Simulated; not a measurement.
```yaml
crystal:
  lattice:
    - [0.05472, 2.73618, 2.73618]
    - [2.73618, 0.05472, 2.73618]
    - [2.79091, 2.79091, 0.00000]
  atoms:
    - { symbol: Mg, position: [0.00000, 0.00000, 0.00000] }
    - { symbol: Se, position: [0.50000, 0.50000, 0.50000] }
```

No spin polarisation.

All numbers come from r2SCAN (plane waves to 500 eV, PAW, spin-orbit coupling left out). Γ-centred 10×10×10 mesh, Fermi–Dirac width 0.05 eV.

Question: Predict the band gap, pressure and smallest direct gap.

Answer: 
- Band gap: 2.23 eV
- Pressure (mean of the normal stresses, compression positive): 0.02 GPa
- Smallest direct gap: 3.21 eV

The cells carry an imposed strain or load. No phonon test of stability was made. The cell was made from MgSe in the rock salt structure (space group Fm-3m, No. 225) by this change: tensor shear ε_xy = +2.00 %.

The program is an electronic-structure code.
